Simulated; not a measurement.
The structure below was relaxed with PBEsol (plane waves to 420 eV, PAW, no spin-orbit coupling), earlier PAW set.

```yaml
crystal:
  lattice:
    - [2.00615, 1.15825, 6.66814]
    - [-2.00615, 1.15825, 6.66814]
    - [0.00000, -2.31651, 6.66814]
  atoms:
    - { symbol: S, position: [0.12015, 0.12015, 0.12015] }
    - { symbol: S, position: [0.62944, 0.62944, 0.62944] }
    - { symbol: Au, position: [0.99717, 0.99717, 0.99717] }
    - { symbol: Hg, position: [0.50323, 0.50323, 0.50323] }
```

**Question.** Find the space group and the Wyckoff positions.

**Answer.** Space group R3m, hexagonal axes (No. 160); a = 4.0123 Å, b = 4.0123 Å, c = 20.0044 Å, α = 90.00°, β = 90.00°, γ = 120.00°

```
atom  site  symmetry       x       y       z
----  ----  --------  ------  ------  ------
S       3a        3m  0.0000  0.0000  0.8798
S       3a        3m  0.0000  0.0000  0.3706
Au      3a        3m  0.0000  0.0000  0.0028
Hg      3a        3m  0.0000  0.0000  0.4968
```

Each cell is one ordered arrangement of few atoms, which overstates ordering effects compared with a random alloy. Whether these cells are dynamically stable was not tested. All final runs are without spin polarisation. An odd electron count without spin: HgAuS2. The cell was made from HgS by this change: x(Au) = 0.5, 4 atoms, R3m.

The program is a quantum-chemistry and plane-wave code.
